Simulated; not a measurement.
# By hand: formation energy of MgS (zinc blende, F-43m) from the elements

This concerns the formation energy of MgS (zinc blende, F-43m) from the elements. Reaction: S (Fddd) + Mg (hcp) → MgS (zinc blende). The sign is products less reactants. The value is per atom of the solid.

MgS (zinc blende, F-43m), 2 atoms in the cell. Conventional cell: a = b = c = 5.626 Å, α = β = γ = 90.00°.

Setting: static, neutral cells (PAW) whose structures rest at the PBE+D3(BJ) level. The program runs with its PAW set soft_1. Other levels take these structures. The lattices are those relaxed with PBE+D3(BJ), so at other levels the solids can be strained, which adds to the spread. Larger cells are relaxed from a start prepared with the learned potential CHGNet, on a coarser mesh till forces fall under 0.03 eV/Å, which some starts already meet. Space groups of crystals are read within 0.01 Å.

Total energies of the cells in eV, at zero smearing width. They compare only within one column; the weights balance every element.

```
cell               atoms  weight    PBE+D3(BJ)          RPBE
-----------------  -----  ------  ------------  ------------
MgS (zinc blende)      2     +32   -2829.26045   -2834.98617
S (Fddd)              32      −1  -28872.18946  -28976.20511
Mg (hcp)               2     −16   -3848.18884   -3853.20432
```

PBE+D3(BJ): 32 × (-2829.26045) − (-28872.18946) − 16 × (-3848.18884) = -93.124 eV; dividing by 64 atoms gives -1.46 eV/atom.

RPBE: 32 × (-2834.98617) − (-28976.20511) − 16 × (-3853.20432) = -92.083 eV; dividing by 64 atoms gives -1.44 eV/atom.

What follows from the PBE+D3(BJ) value: A formula unit of MgS has 2 atoms, so it forms with -1.4551 × 2 = -2.910 eV, or -280.8 kJ/mol at 96.485 kJ/mol per eV.
